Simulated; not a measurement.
**CdF2: stress against strain**

CdF2 (fluorite, Fm-3m, 13.725 Å³/atom at rest) under an equal strain ε in the (001) plane with the normal axis free, as in a coherent film. PBE in a plane-wave DFT program (PAW, default set), 420 eV, 10×10×10 Γ-centred mesh, Fermi-Dirac smearing 0.05 eV; ions are relaxed within the symmetry of each cell. Stress is positive for a compressed cell.

Here s stands for strain and y for stress xx.

| strain (%) | stress xx (GPa) |
|---|---|
| -1.50 | 2.80 |
| -1.00 | 1.85 |
| -0.50 | 0.91 |
| 0.00 | 0.00 |
| 0.50 | -0.89 |
| 1.00 | -1.77 |
| 1.50 | -2.62 |
| 3.00 | ? |

The 7 complete rows are fitted with a straight line, y against s. Means: s 0, y 0.040. About the means, the sum of products is -12.650 and the sum of squares of s is 7.0000; the slope is their ratio. Least squares gives y = 0.040 - 1.8071·s. Residuals (row less fit): 0.049, 0.003, -0.034, -0.040, -0.026, -0.003, 0.051; standard error 0.041 (degrees of freedom: 5). The slope gives the biaxial elastic modulus of this plane = 181 ± 1.6 GPa.

Question: Predict the withheld y at s = 3.00 from the fit, and compare with the calculation.

Answer: y = 0.040 - 1.8071 × 3.0 = -5.381 GPa. The calculation gives -5.06 GPa, 0.321 GPa above the prediction (4.1 % of the range of y in the table). The row lies outside the fitted rows, so this is an extrapolation. From the scatter of the fitted rows alone, a prediction at this place has a standard error of 0.064 GPa, so the miss is 5.0 times that.

One order more, fitted to all 13 runs of the series, follows each within 0.01, so the miss is the next term of a smooth law. Rows are the converged runs of the series near zero and its far end; series whose fitted rows scatter by over a few per cent of the range, as at a crossing or softening among them, aren't shown in this form. Most that stay on the fit to the last digits aren't either.
